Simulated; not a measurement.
```
CELL_PARAMETERS angstrom
      8.67828     0.00000     0.00000
      0.00000     7.50295     0.00000
      0.00000     0.00000     7.06950
ATOMIC_POSITIONS crystal
  Cd 0.99148 0.32881 0.99609
  Cd 0.50852 0.32881 0.99609
  Cd 0.25000 0.83083 0.99620
  Cd 0.75000 0.84388 0.01212
  Cd 0.25000 0.16917 0.49620
  Cd 0.75000 0.15612 0.51212
  Cd 0.50852 0.67119 0.49609
  Cd 0.99148 0.67119 0.49609
  Se 0.99453 0.33231 0.37556
  Se 0.50547 0.33231 0.37556
  Se 0.25000 0.83123 0.37513
  S  0.75000 0.83706 0.37724
  Se 0.25000 0.16877 0.87513
  S  0.75000 0.16294 0.87724
  Se 0.50547 0.66769 0.87556
  Se 0.99453 0.66769 0.87556
```

The mixing enthalpy is taken against the end members in the wurtzite type, relaxed in the same cell and mesh.

These are PBE (plane waves to 420 eV, PAW) values and carry that method's errors. Spin–orbit coupling is left out; PBE gaps are too small against experiment. Its k-point mesh 3×4×4, Fermi–Dirac width 0.01 eV.

Task: Give the composition and order of this alloy cell, and its volume, bond lengths, mixing enthalpy and gap.

Result: A 16-atom cell of Cd(S,Se) started in the wurtzite structure, site fractions S 0.250, Se 0.750, short-range order -0.11 in the first shell of the mixed sites (0 is random, a negative value favours unlike neighbours), space group Pmc2_1 at the end, an ordered arrangement that its symmetry holds.
```
Item                                                                                                    Value
----------------------------------------------------------  -------------------------------------------------
volume per atom                                                                                      28.77 Å³
Cd–Se bonds                                                      2.680 Å on average, from 2.672 to 2.685 (24)
Cd–S bonds                                                        2.579 Å on average, from 2.577 to 2.582 (8)
mixing enthalpy per site of the mixed sublattice                                                        5 meV
departure of the mean lattice parameter from Vegard's line  under 0.15 %, inside the noise of the relaxations
PBE gap over the mesh and listed points off it                                                        0.67 eV
gap bowing from this cell (PBE)                                                                        0.1 eV
```
